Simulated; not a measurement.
Consider a 16-atom cell of (V,W)N started in the rock salt structure, site fractions V 0.250, W 0.750, short-range order -0.11 in the first shell of the mixed sites (0 is random, a negative value favours unlike neighbours), space group P1 at the end. Its start:

```yaml
crystal:
  lattice:
    - [0.00000, 4.30313, 4.30313]
    - [4.30321, -0.00075, 4.30388]
    - [4.30321, 4.30388, -0.00075]
  atoms:
    - { symbol: V, position: [0.00000, 0.00000, 0.00000] }
    - { symbol: W, position: [0.00000, 0.00000, 0.50000] }
    - { symbol: W, position: [0.00000, 0.50000, 0.00000] }
    - { symbol: W, position: [0.00000, 0.50000, 0.50000] }
    - { symbol: V, position: [0.50000, 0.99999, 0.00001] }
    - { symbol: W, position: [0.50000, 0.00000, 0.50000] }
    - { symbol: W, position: [0.50000, 0.50000, 0.00000] }
    - { symbol: W, position: [0.50000, 0.50000, 0.50000] }
    - { symbol: N, position: [0.26248, 0.23752, 0.23752] }
    - { symbol: N, position: [0.25000, 0.23345, 0.76655] }
    - { symbol: N, position: [0.25000, 0.76655, 0.23345] }
    - { symbol: N, position: [0.23752, 0.76248, 0.76248] }
    - { symbol: N, position: [0.76248, 0.23752, 0.23752] }
    - { symbol: N, position: [0.75000, 0.23345, 0.76655] }
    - { symbol: N, position: [0.75000, 0.76655, 0.23345] }
    - { symbol: N, position: [0.73752, 0.76248, 0.76248] }
```

The mixing enthalpy is taken against the end members in the rock salt type (which need not be the stable form of WN), relaxed in the same cell and mesh, with VN and WN held in the symmetric form, which may not be a minimum, while the alloy was free to distort.

Computed with PBE (plane waves to 420 eV, PAW). Scalar-relativistic, without spin–orbit coupling; the runs are not spin-polarised; with elements this heavy it can move edges by tenths of an eV. Its k-point mesh 5×5×5, Fermi–Dirac width 0.05 eV.

```csv
end member,weight,volume per atom (Å³)
VN,0.250,8.72
WN,0.750,10.31
```

**Question.** Predict the alloy's volume, bond lengths and mixing enthalpy.

**Answer.** 
| Item | Value |
|---|---|
| volume per atom | 9.96 Å³ |
| N–W bonds | 2.184 Å on average, from 2.130 to 2.270 (36) |
| N–V bonds | 2.157 Å on average, from 2.083 to 2.275 (12) |
| mixing enthalpy per site of the mixed sublattice | -545 meV |
| departure of the mean lattice parameter from Vegard's line | +0.2 % |

Most of the mixing enthalpy is energy that the alloy gained by distorting strongly away from ideal rock salt, which the end members could not do. It is therefore no measure of how much V and W favour mixing.
